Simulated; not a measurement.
BaCd2P2 (P-3m1, No. 164, 5 atoms in the cell; start mp-8279), treated with r²SCAN+SOC (plane waves, PAW).

Settings: plane-wave cutoff 560 eV, 12×12×6 k mesh (along the axes of the cell as run), Fermi–Dirac smearing 0.01 eV, PAW data made under PBE.

Cell (relaxed with PBEsol):

```xyz
5
Lattice="4.3680 0.0000 0.0000 -2.1840 3.7828 0.0000 0.0000 0.0000 7.4677" Properties=species:S:1:pos:R:3 pbc="T T T"
Ba     0.0000     0.0000     0.0000
Cd     2.1840     1.2609     2.7528
Cd     0.0000     2.5219     4.7149
P      2.1840     1.2609     5.4873
P      0.0000     2.5219     1.9804
```

### Question
Give the computed band gap and smallest direct gap on the k points sampled.

### Answer

- band gap = 1.19 eV (indirect)
- smallest direct gap on the k points sampled = 1.34 eV

Note: cell and atoms aren't relaxed at this level (largest force component 0.03 eV/Å, pressure 2.5 GPa).

Static lattice: no zero-point or thermal effects.

A start named mp-… is a Materials Project structure, which need not be a measured phase.
